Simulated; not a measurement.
Start from TiC in the rock salt structure (space group Fm-3m, No. 225; relaxed with 0.1 eV smearing).

```yaml
crystal:
  lattice:
    - [0.00000, 2.16654, 2.16654]
    - [2.16654, 0.00000, 2.16654]
    - [2.16654, 2.16654, 0.00000]
  atoms:
    - { symbol: Ti, position: [0.00000, 0.00000, 0.00000] }
    - { symbol: C, position: [0.50000, 0.50000, 0.50000] }
```

Cartesian axes are those of the cell as printed.

Calculations: Kohn–Sham DFT with the PBE functional, run with PAW and 420 eV plane waves, without spin-orbit coupling.

Strains are applied to the cell and any free atomic positions relax; under biaxial strain the out-of-plane vector relaxes too.

One change was made to it. Results:

The pressure (mean of the normal stresses, compression positive) goes from zero to -6.9 GPa; the band gap is still zero; the volume per atom goes up by 0.30 Å³ (10.17 Å³ → 10.47 Å³).

Question: What was done to the base?
(A) biaxial strain −1.25 %, plane normal [111], relaxed out of plane
(B) biaxial strain +0.83 %, plane normal [111], relaxed out of plane
(C) biaxial strain +2.08 %, plane normal [111], relaxed out of plane
(D) biaxial strain −1.67 %, plane normal [111], relaxed out of plane
(E) biaxial strain −2.08 %, plane normal [111], relaxed out of plane

Answer: C, biaxial strain +2.08 %, plane normal [111], relaxed out of plane. For comparison, the pressure in the other runs: biaxial strain −2.08 %, plane normal [111], relaxed out of plane gives 8.0 GPa; biaxial strain −1.25 %, plane normal [111], relaxed out of plane gives 4.7 GPa; biaxial strain +0.83 %, plane normal [111], relaxed out of plane gives -2.9 GPa; biaxial strain −1.67 %, plane normal [111], relaxed out of plane gives 6.3 GPa.

No phonon test of stability was made. The final runs are not spin-polarised.
